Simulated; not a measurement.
Subject: the adsorption energy of Sn on slab B, per atom. Reaction: cell B + Sn (atom) → cell A. A negative value means that the right-hand side lies lower.

Cell A: a slab of Ru (hcp, P6₃/mmc) cut along (0001), 37 atoms, hexagonal cell of 8.17 Å (57.7 Å²), symmetry P3m1 within 0.02 Å, 8.6 Å thick under 16 Å of vacuum, in-plane vectors held at the crystal's; planes from bottom to top: Ru9 × 4 | Sn, its two faces unlike (dipole correction applied); added, foreign or displaced atoms, above the top plane: Sn bound to 3 Ru at 2.74 Å; against B it holds Sn more, on a cell with nine atoms a plane; spin state with PBE: run without spin, k-point mesh 5×5×1.
```
CELL_PARAMETERS angstrom
      8.16539     0.00000     0.00000
      4.08269     7.07143     0.00000
      0.00000     0.00000    24.74281
ATOMIC_POSITIONS crystal
  Ru 0.88856 0.22238 0.32664
  Ru 0.22238 0.22238 0.32664
  Ru 0.55563 0.22208 0.32679
  Ru 0.88911 0.55512 0.32672
  Ru 0.22208 0.55563 0.32679
  Ru 0.55563 0.55563 0.32679
  Ru 0.88911 0.88911 0.32672
  Ru 0.22238 0.88856 0.32664
  Ru 0.55512 0.88911 0.32672
  Ru 0.99993 0.99993 0.41054
  Ru 0.33348 0.99993 0.41054
  Ru 0.66682 0.99969 0.41055
  Ru 0.99993 0.33348 0.41054
  Ru 0.33342 0.33342 0.41084
  Ru 0.66650 0.33342 0.41084
  Ru 0.99969 0.66682 0.41055
  Ru 0.33342 0.66650 0.41084
  Ru 0.66682 0.66682 0.41055
  Ru 0.88882 0.22226 0.49730
  Ru 0.22226 0.22226 0.49730
  Ru 0.55547 0.22240 0.49764
  Ru 0.88912 0.55508 0.49793
  Ru 0.22240 0.55547 0.49764
  Ru 0.55547 0.55547 0.49764
  Ru 0.88912 0.88912 0.49793
  Ru 0.22226 0.88882 0.49730
  Ru 0.55508 0.88912 0.49793
  Ru 0.99949 0.99949 0.58134
  Ru 0.33436 0.99949 0.58134
  Ru 0.66713 0.99907 0.58181
  Ru 0.99949 0.33436 0.58134
  Ru 0.33179 0.33179 0.58269
  Ru 0.66974 0.33179 0.58269
  Ru 0.99907 0.66713 0.58181
  Ru 0.33179 0.66974 0.58269
  Ru 0.66713 0.66713 0.58181
  Sn 0.44444 0.44444 0.67282
```

Cell B: a slab of Ru (hcp, P6₃/mmc) cut along (0001), 36 atoms, hexagonal cell of 8.17 Å (57.7 Å²), symmetry P-3m1 within 0.02 Å, 6.3 Å thick under 16 Å of vacuum, in-plane vectors held at the crystal's; planes from bottom to top: Ru9 × 4; all atoms within 0.5 Å of the crystal's sites, so no reconstruction; spin state with PBE: run without spin, k-point mesh 5×5×1.
```xyz
36
Lattice="8.1654 0.0000 0.0000 4.0827 7.0714 0.0000 0.0000 0.0000 22.4727" Properties=species:S:1:pos:R:3 pbc="T T T"
Ru     8.1654     1.5714     8.0849
Ru     2.7218     1.5714     8.0849
Ru     5.4436     1.5714     8.0849
Ru     9.5263     3.9286     8.0849
Ru     4.0827     3.9286     8.0849
Ru     6.8045     3.9286     8.0849
Ru    10.8872     6.2857     8.0849
Ru     5.4436     6.2857     8.0849
Ru     8.1654     6.2857     8.0849
Ru     0.0000     0.0000    10.1576
Ru     2.7218     0.0000    10.1576
Ru     5.4436     0.0000    10.1576
Ru     1.3609     2.3571    10.1576
Ru     4.0827     2.3571    10.1576
Ru     6.8045     2.3571    10.1576
Ru     2.7218     4.7143    10.1576
Ru     5.4436     4.7143    10.1576
Ru     8.1654     4.7143    10.1576
Ru     8.1654     1.5714    12.3151
Ru     2.7218     1.5714    12.3151
Ru     5.4436     1.5714    12.3151
Ru     9.5263     3.9286    12.3151
Ru     4.0827     3.9286    12.3151
Ru     6.8045     3.9286    12.3151
Ru    10.8872     6.2857    12.3151
Ru     5.4436     6.2857    12.3151
Ru     8.1654     6.2857    12.3151
Ru     0.0000     0.0000    14.3877
Ru     2.7218     0.0000    14.3877
Ru     5.4436     0.0000    14.3877
Ru     1.3609     2.3571    14.3877
Ru     4.0827     2.3571    14.3877
Ru     6.8045     2.3571    14.3877
Ru     2.7218     4.7143    14.3877
Ru     5.4436     4.7143    14.3877
Ru     8.1654     4.7143    14.3877
```

Reference: an isolated Sn atom (triplet) in a box of 11 × 11 × 12 Å. With PBE its two p electrons are spread evenly over the three p orbitals, with r2SCAN they fill whole orbitals. The PBE atom can thus lie somewhat too high, which makes PBE's value too negative and can shift the small difference between the levels by as much as its own size.

Plane-wave PAW calculations with the program, its PAW set soft_1, cutoff 420 eV, 500 eV for r2SCAN. The structures are at rest with PBE, within the held lattices; other levels are single points on them. Neutral cells; Fermi-Dirac smearing of at most 0.10 eV in the solids, energies taken to zero width. The lattices are those relaxed with PBE, so at other levels the solids can be strained, which adds to the spread. Larger cells are relaxed from a start prepared with the learned potential CHGNet, on a coarser mesh till forces fall under 0.03 eV/Å, which some starts already meet. A dispersion term (D3(BJ), or D4 for r2SCAN) was computed beside these levels and is taken off wherever the name lacks it. Space groups of crystals are read within 0.01 Å. Nuclei at rest; no vibrational terms. No structure search was made; lower ones may exist. The runs are scalar-relativistic, without spin-orbit coupling. No correction for cell size. Cell A has symmetry P3m1 within 0.02 Å and got no random move, so less symmetric positions, which may lie lower, weren't tried.

Q: Predict the value from PBE.

A: -4.26 eV, for cell B + Sn (atom) → cell A.

Q: List the value at the remaining levels and say how far they part.

A: 
```json
[
 {"Method": "r2SCAN", "value (eV)": "-4.33", "less PBE": "-0.07"}
]
```

The levels shown span 0.07 eV, from r2SCAN (-4.33) to PBE (-4.26).
